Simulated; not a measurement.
wurtzite GaN, (10-10) cell, strained to SiC +3.0% (held in plane at the lattice of SiC strained by +3 %): strain -1.04 and -0.33 % in plane, +0.46 % along the normal after relaxing.

```yaml
crystal:
  lattice:
    - [3.18469, 0.00000, 0.00000]
    - [0.00000, 5.22645, 0.00000]
    - [0.00000, 0.00000, 5.59974]
  atoms:
    - { symbol: Ga, position: [0.00000, 0.99964, 0.99960] }
    - { symbol: N, position: [0.00000, 0.37636, 0.99856] }
    - { symbol: Ga, position: [0.50000, 0.49964, 0.16707] }
    - { symbol: N, position: [0.50000, 0.87636, 0.16811] }
    - { symbol: Ga, position: [0.50000, 0.99964, 0.49960] }
    - { symbol: N, position: [0.50000, 0.37636, 0.49856] }
    - { symbol: Ga, position: [0.00000, 0.49964, 0.66707] }
    - { symbol: N, position: [0.00000, 0.87636, 0.66811] }
```

Values marked by level come from PBE (plane waves to 420 eV, PAW); PBE with spin-orbit coupling (plane waves to 420 eV, PAW); HSE06 (plane waves to 420 eV, PAW); HSE06 with spin-orbit coupling (plane waves to 420 eV, PAW). Geometries and values that name no level are of the first. Values not marked SOC have no spin–orbit coupling; PBE gaps are too small against experiment. Its k-point mesh 10×6×6, Fermi–Dirac width 0.01 eV. HSE06 ran on meshes of its own (6×4×4, 5×3×3); its edges and gaps are taken over the mesh and over extra points off it, mostly where PBE has its edges.

All levels ran on one geometry.

```
level        mesh  gap (eV)  valence edge over the mean potential (eV)  conduction edge (eV)
---------  ------  --------  -----------------------------------------  --------------------
PBE        10×6×6      1.73                                       4.26                  5.98
HSE06       6×4×4         ?                                          ?                     ?
PBE+SOC    10×6×6      1.73                                       4.26                  5.98
HSE06+SOC   5×3×3         ?                                          ?                     ?
```

Question: What belongs in the gaps?

Answer: 
- HSE06, gap (eV): 2.97
- HSE06, valence edge over the mean potential (eV): 3.43
- HSE06, conduction edge (eV): 6.40
- HSE06+SOC, gap (eV): 2.97
- HSE06+SOC, valence edge over the mean potential (eV): 3.44
- HSE06+SOC, conduction edge (eV): 6.41
